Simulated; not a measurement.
Worked example: self-consistent single point of SrZn2N2 (I4/mcm, 10 atoms in the cell) in the unnamed code.

Level of theory: PBE0, default PAW files made with PBE (plane waves; the unnamed code).

```
Sr(ZnN)2
1.0
   -3.32170     3.32170     3.75928
    3.32170    -3.32170     3.75928
    3.32170     3.32170    -3.75928
Sr Zn N
2 4 4
Direct
  0.25000   0.25000   0.00000
  0.75000   0.75000   0.00000
  0.86693   0.36693   0.23386
  0.13307   0.63307   0.76614
  0.36693   0.13307   0.50000
  0.63307   0.86693   0.50000
  0.33459   0.83459   0.16918
  0.66541   0.16541   0.83082
  0.83459   0.66541   0.50000
  0.16541   0.33459   0.50000
```

Reference input (self-consistent single point, DFT, PBE0, plane waves, default PAW files made with PBE): basis.ecutwfc = 30.9 Ry; kpoints.mp_grid.grid = 3 3 3; hamiltonian.xc = pbe0; hamiltonian.pseudopotentials = {kind: paw} (the program's default PAW files); scf.occupations.method = fermi_dirac; scf.occupations.width = 0.0037 Ry. This run's input differs from it in these lines:

Unnamed-code input:
```diff
@@ -17,3 +17,3 @@
 basis:
-  ecutwfc: 30.9 Ry
+  ecutwfc: 24.6 Ry
 kpoints:
```

Log, with long lists cut:

```
   [... inner SCF lines left out ...]
SCF 1 converged in 8 iterations: F = -21901.306085 eV  dr2 = 7.49e-11
Functional: x = 0.75 pbe(κ = 0.804, μ = 0.2195149727645171) + 0.25 exact, c = pbe(β = 0.06672455060314922)
Exchange kernel: α = 0.2500, full range, Wigner–Seitz truncation, v(0) = 9421.3175 eV·Å³, q-mesh 3×3×3, nearest image of the exchange supercell L = 18.05 Å, …
SCF 2 stopped early in 9 iterations: F = -21905.633835 eV  dr2 = 2.21e-5
hybrid outer 1: dexx = +8.246e-2 eV, tail = 2.43e-4 eV
   [... lines left out ...]
hybrid outer 2: dexx = +7.870e-6 eV, tail = 1.15e-7 eV, Δε = 5.81e-3 eV (about 1.59e-4 eV left of the loop's levels), ΔF = 3.01e-3 eV/Å (tail 8.72e-4)
Exchange kernel: α = 0.2500, full range, Wigner–Seitz truncation, v(0) = 9421.3175 eV·Å³, q-mesh 3×3×3, nearest image of the exchange supercell L = 18.05 Å, …
SCF 4 converged in 3 iterations: F = -21905.632833 eV  dr2 = 4.57e-10
hybrid outer 3: dexx = +4.341e-9 eV, tail = 1.41e-9 eV, Δε = 1.23e-4 eV (about 1.98e-5 eV left of the loop's levels), ΔF = 3.87e-5 eV/Å (tail 6.38e-5)
hybrid SCF converged: 3 outer / 20 inner (+8 warm-up), last move |dexx| = 4.34e-9 eV, tail = 1.41e-9 eV
Stability not checked (fock_operator)
Free energy (F): -21905.632833 eV
Frozen-core exchange: fock
Internal energy: -21905.632833 eV  (E = F + TS)
E sigma→0 (E₀):  -21905.632833 eV
Fermi energy:    8.036615 eV
--- Forces (eV/Å), atoms counted from 1 ---
  atom   1  Sr    -0.00000000     0.00000000     0.00000000
  atom   2  Sr    -0.00000000     0.00000000    -0.00000000
  atom   3  Zn     0.07670123     0.07670123    -0.00000000
  atom   4  Zn    -0.07670123    -0.07670123     0.00000000
   [... lines left out ...]
  atom  10  N     -0.00454220     0.00454220    -0.00000000
--- Stress (GPa, compression-positive) ---
       -5.150568       0.000000       0.000000
        0.000000      -5.150568      -0.000000
        0.000000      -0.000000      -1.632370
  P = ⅓ Tr σ = -3.9778 GPa (-39.778 kbar)
  The stress holds the Pulay correction. Without it, at fixed plane waves, as pw.x and ABINIT print it: P = -6.9391 GPa
```

The run converged, with 28 iterations in all over 4 SCF loops. Against the reference run the free energy goes up by 39.9 meV/atom, the pressure moves little (-3.95 to -3.98 GPa), the largest force goes from 0.097 to 0.108 eV/Å and the gap on the mesh goes from 1.974 to 1.960 eV.

The starting cell comes from a database of computed structures (which also holds hypothetical and non-ambient phases and stackings), without a prior relaxation at this level. Its lattice was rescaled by a random factor within 2.5 % of one. The unnamed code's pressure includes its estimate of the finite-basis (Pulay) stress. Without the estimate this run gives -6.94 GPa. The cutoff lies below the one recommended for these files.

Cost on one core of a shared machine: roughly 80 s.
